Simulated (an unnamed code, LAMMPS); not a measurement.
## Σ29 (001) twist, annealed from start 1, in Al (fcc)

Cell 15.39 × 15.39 × 30.40 Å, Al428, 428 atoms. Prepared with Mendelev's EAM (Al_mm.eam.fs) (LAMMPS): 40 ps at 600 K, cooling over 40 ps and minimisation with the cell free along the normal, at the potential's lattice parameter; then scaled to the PBE one. 

The numbers are results of PBE, support functions at accuracy medium on the grid of 420 eV (PAW; the unnamed code), not measurements.

Basis: localised support functions (accuracy medium) on a full density matrix. k-points: zone centre alone; occupations: Fermi-Dirac, 0.10 eV; spin polarisation not allowed. No spin-orbit coupling.

```json
{
 "coordination (neighbours within 3.320 Å)": "0.2 % 8-fold, 0.7 % 9-fold, 2.6 % 10-fold, 7.7 % 11-fold, 88.8 % 12-fold",
 "Al-Al bonds, mean ± spread": "2.864 ± 0.057 Å",
 "pressure": "-0.51 GPa",
 "cost_of_the_final_run": "about 24 core-minutes (a rough figure), 12 SCF iterations, 8 GiB"
}
```
